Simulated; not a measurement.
## Pressure series in CaTiO3

Start from CaTiO3 (space group I4/mcm, No. 140; a = 5.339 Å, c = 7.755 Å). This is the tetragonal high-temperature phase, not the orthorhombic Pnma ground state.

Cell and atoms are relaxed at each pressure.

Level of theory: PBEsol, spin-orbit coupling left out.

Notes on the quantities. enthalpy: H = E + PV relative to the base's energy; band gap: an upper bound: an edge found on the path is not a true extremum; the base alone.

```tsv
variant	enthalpy	band gap	lattice parameter a
base	–	2.38 eV	5.339 Å
pressure −2 GPa	-0.14 eV/atom	2.34 eV	5.362 Å
pressure −1 GPa	-0.07 eV/atom	2.36 eV	5.350 Å
pressure 0.3 GPa	+0.02 eV/atom	2.38 eV	5.336 Å
pressure 0.7 GPa	+0.05 eV/atom	2.39 eV	5.331 Å
pressure 1.5 GPa	+0.10 eV/atom	2.40 eV	[?]
pressure 3 GPa	+0.21 eV/atom	2.41 eV	5.306 Å
pressure 5 GPa	+0.34 eV/atom	2.42 eV	5.285 Å
pressure 7.5 GPa	+0.51 eV/atom	2.44 eV	5.260 Å
```

Question: Fill in the withheld entries from the trend.

Answer: 
- pressure 1.5 GPa, lattice parameter a: 5.322 Å

Load acts through the strain it causes; cell and atoms are relaxed under it. Whether these cells are dynamically stable was not tested. No other phases were tried under pressure. All final runs are without spin polarisation.
